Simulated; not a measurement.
# Quick settings and what they miss: Os (P1, 4 atoms in the cell)

Self-consistent single point.

```
CELL_PARAMETERS angstrom
      2.72300     0.00000     0.00000
     -1.36150     2.35819     0.00000
      0.00000     0.00000     8.76128
ATOMIC_POSITIONS crystal
  Os 0.98712 0.98645 0.99974
  Os 0.03444 0.01692 0.49713
  Os 0.35163 0.67856 0.25261
  Os 0.62681 0.31807 0.75051
```

Level of theory: PBE (plane waves, PAW).

Base settings: basis.ecutwfc = 30.9 Ry; kpoints.mp_grid.grid = 11 11 3; hamiltonian.xc = pbe; hamiltonian.pseudopotentials = {kind: paw} (the program's default PAW files); scf.occupations.method = gaussian; scf.occupations.width = 0.0073 Ry.

Tight run (finer mesh or higher cutoff; not a proven limit): basis.ecutwfc: 30.9 Ry → 43.4 Ry; kpoints.mp_grid.grid: 11 11 3 → 15 15 5; scf.convergence.dr2_threshold: default (1e-07 eV) → 1e-09 eV. It gave Fermi level (on the code's own zero) 25.83 eV; pressure 8.21 GPa; largest force (vector length) 0.924 eV/Å.

Quick runs, as changes from the base:
- A: the base itself
- B: basis.ecutwfc: 30.9 Ry → 21.7 Ry; kpoints.mp_grid.grid: 11 11 3 → 4 4 4; scf.occupations.method: gaussian → methfessel_paxton; scf.occupations.width: 0.0073 Ry → 0.0367 Ry; kpoints.mp_grid.shift: default → 0.5 0.5 0.5
- C: basis.ecutwfc: 30.9 Ry → 18.4 Ry; kpoints.mp_grid.grid: 11 11 3 → 3 3 3; scf.convergence.dr2_threshold: default (1e-07 eV) → 0.0001 eV
- D: basis.ecutwfc: 30.9 Ry → 18.4 Ry; kpoints.mp_grid.grid: 11 11 3 → 1 1 1; hamiltonian.xc: pbe → lda; kpoints.mp_grid.shift: default → 0.5 0.5 0.5; scf.convergence.dr2_threshold: default (1e-07 eV) → 0.001 eV [LDA (PW92)]
- E: basis.ecutwfc: 30.9 Ry → 24.6 Ry; kpoints.mp_grid.grid: 11 11 3 → 2 2 2; scf.convergence.dr2_threshold: default (1e-07 eV) → 0.001 eV
- F: basis.ecutwfc: 30.9 Ry → 15.4 Ry; kpoints.mp_grid.grid: 11 11 3 → 4 4 4; scf.occupations.width: 0.0073 Ry → 0.0367 Ry

Energies are extrapolated to zero smearing width, which holds to low order in the width alone.

Dashes: energy of D, another energy zero.

† marks runs with another functional, U, potentials or spin treatment: their distance from the tight run is not a convergence error alone.

The count of work is k-points × plane waves × bands × iterations; it is no time. 

Pressures in the table are the program's without its Pulay estimate, at a fixed set of plane waves; the tight run's value above holds the estimate.

The starting cell was generated: these elements placed on a structure prototype, without a prior relaxation; it need not be a known phase or ordering of this composition. Its atoms were displaced at random from the sites of space group no. 194. Spin polarisation is off. In the base run, with a pressure of about 8 GPa the cell is away from its equilibrium volume at this level.

| run | energy less tight (meV/atom) | pressure less tight (GPa) | largest miss in a force vector (eV/Å) | count of work / tight |
|---|---|---|---|---|
| A | 3.6 | 0.00 | 0.097 | 0.16 |
| B | 149.5 | -17.43 | 0.255 | 0.021 |
| C | 1772.8 | -72.63 | 0.361 | 0.0058 |
| D† | – | -84.88 | 2.808 | 0.00083 |
| E | 1104.7 | 7.33 | 0.695 | 0.0049 |
| F | 5373.5 | -291.09 | 0.603 | 0.014 |

Among the runs at the tight run's level, the energy misses run from 3.6 to 5373.5 meV/atom.

Keys are those of the program.
